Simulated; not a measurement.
GaMo4S8 (space group F-43m, No. 216)

```cif
data_Ga4Mo16S32
_chemical_formula_sum 'Ga4 Mo16 S32'
_space_group_name_H-M_alt 'F-43m'
_space_group_IT_number 216
_space_group_name_Hall 'F -4 2 3'
_cell_length_a 9.66540
_cell_length_b 9.66540
_cell_length_c 9.66540
_cell_angle_alpha 90.000
_cell_angle_beta 90.000
_cell_angle_gamma 90.000
loop_
_atom_site_label
_atom_site_type_symbol
_atom_site_symmetry_multiplicity
_atom_site_Wyckoff_symbol
_atom_site_fract_x
_atom_site_fract_y
_atom_site_fract_z
_atom_site_occupancy
Ga1 Ga 4 c 0.25000 0.25000 0.25000 1
Mo1 Mo 16 e 0.85269 0.85269 0.85269 1
S1 S 16 e 0.61527 0.61527 0.61527 1
S2 S 16 e 0.11368 0.11368 0.11368 1
```
(The calculation used a cell of 13 atoms; values per cell refer to that cell.)

Calculations: PBEsol (PAW, no spin-orbit coupling). Γ-centred 7×7×7 mesh, Fermi–Dirac width 0.05 eV.

- Volume per atom = 17.36 Å³
- Density = 5.22 g/cm³
- Band gap = zero
- Total energy = -2340.266 eV/atom (σ→0; compares only within this code and set-up)

No phonon test of stability was made. The base started in R3m and relaxed to F-43m at this level. The final runs are not spin-polarised. With an odd number of electrons per cell, a run without spin can't give a gap. GaMo4S8 is in fact a magnetic semiconductor, rhombohedral (R3m) at low temperature, so the zero gap and the cubic cell here belong to the non-magnetic state and not to its ground state.
